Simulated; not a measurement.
# O on the Mg site (rock-salt MgO host)

Computed with PBE, PAW (plane waves to 420 eV). A 2×2×2 supercell of 64 sites was used; the energies come from a 2×2×2 shifted sampling of its zone. Site at the start: the Mg site. Energies of charged states are corrected for periodic images (point charge plus alignment at distant sites). Dielectric constants: PBE linear response of the host. Host gap at this level: 4.46 eV. Finite-size and sampling errors can reach tenths of an eV here. The semilocal functional narrows the gap, so deep levels can fall outside it. Spin–orbit coupling is left out. Each state is the lowest found from its start.

Formation energies E_f are given with the Fermi level at the valence-band maximum. Chemical conditions: Mg-rich (Δμ(Mg) = 0.00 eV, Δμ(O) = -5.37 eV; only phases computed here count, gases as isolated molecules at 0 K); O-rich (Δμ(Mg) = -5.37 eV, Δμ(O) = 0.00 eV; only phases computed here count, gases as isolated molecules at 0 K). Reference phases: Mg: hcp Mg, O: O2 molecule in a box.

In at least one state atoms left their starting sites on relaxation (a large move, or an atom on the emptied site), so the name describes the start.

| charge | moment (μB) | point group | largest move off a lattice site (Å) | image correction with alignment (eV) | E_f, Mg-rich (eV) | E_f, O-rich (eV) | above the lowest spin state (eV) |
|---|---|---|---|---|---|---|---|
| +2† | not spin-polarised | – | 0.49 | 0.39 | – | – | 0.00 |
| +1* | 1.0 | – | 0.56 | – | – | – | 0.00 |
| 0 | 2.0 | C4v | 0.64 | 0.00 | 14.50 | 3.76 | 0.00 |
| 0† | not spin-polarised | – | 0.74 | 0.00 | 15.01 | 4.27 | 0.51 |
| −1 | 1.0 | Cs | 1.28 | 0.33 | 15.26 | 4.53 | 0.00 |
| −2 | not spin-polarised | Cs | 1.53 | 1.06 | 16.71 | 5.98 | 0.00 |

* At this level the carrier isn't localised at the defect: at charge +1 holes occupy the valence band. Such a state is shallow or no state of the defect, and this cell gives it no level.

† Not settled in this cell, so no level is given: charge +2: carriers not clearly localised, level within 0.1 eV of a band edge or past it.

Point groups are those of the whole cell at tolerances of 0.03 and 0.1 Å ("near" where only the looser one holds); none is given for unsettled states.

Transition levels above the valence-band maximum: ε(0/−1) = 0.77 eV; ε(−1/−2) = 1.45 eV. With a charge missing or unsettled, these needn't be thermodynamic levels.

Flagged in the runs: a doubtful potential alignment, a strain field that reaches the edge of the cell.

All states together cost very roughly 4 core-hours.
